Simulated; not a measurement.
Cells marked so need not be the phases stable at ambient conditions, and some may be hypothetical.

 Where the default PAW files enter, the runs use the earlier of the program's two default sets.

The gap is the functional's own, uncorrected, and κ follows it; spin-orbit coupling is left out. Mid-gap values are interpolated between the computed energies.

A. Ca(CdAs)₂ (P-3m1, not sure to be the ambient phase, 5 atoms a cell, 24.3 Å³ an atom), along the normal of (100)
B. NaInH8(NF3)2 (Fm-3m, not sure to be the ambient phase, 18 atoms a cell, 9.0 Å³ an atom, -3 GPa at this level), along the normal of (001)
C. AlH₃ (R-3c, not sure to be the ambient phase, 8 atoms a cell, 8.2 Å³ an atom), along the normal of (110)
D. HfIN (R-3m, not sure to be the ambient phase, 6 atoms a cell, 20.4 Å³ an atom), along the normal of (101)

Problem. Rank these by mid-gap decay constant of the slowest evanescent state (lowest first), as r2SCAN gives it.

Solution. A (0.05 1/Å), D (0.18 1/Å), C (0.32 1/Å), B (0.51 1/Å)
